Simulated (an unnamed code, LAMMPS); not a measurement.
# Ge well of 8 atomic layers along [001] in random Si0.3Ge0.7, interfaces sharp

Cell 17.02 × 17.02 × 45.68 Å, Si132Ge444, 576 atoms. Prepared with Tersoff's 1989 multicomponent potential (SiCGe.tersoff) run with LAMMPS: minimisation of the atomic positions in a fixed cell. The cell is too large for this potential, which is under 3.2 GPa of tension in it, while PBE is near zero pressure.

That structure was relaxed on in the same fixed cell with PBE, support functions at accuracy medium on the grid of 370 eV (unnamed code). Basis: localised support functions (accuracy medium) on a full density matrix. k-points: zone centre alone; occupations: Fermi-Dirac, 0.010 eV; spin polarisation not allowed. Spin-orbit coupling is left out.

### Question
What does DFT change in the classical structure?

### Answer
The energy falls by 0.5 meV an atom over 3 steps; atoms move by 0.022 Å root mean square, 0.06 Å at most.
```
quantity                   classical minimum  after DFT steps
-------------------------  -----------------  ---------------
4-fold atoms (%)                       100.0            100.0
spread of bond angles (°)                0.8              1.1
```
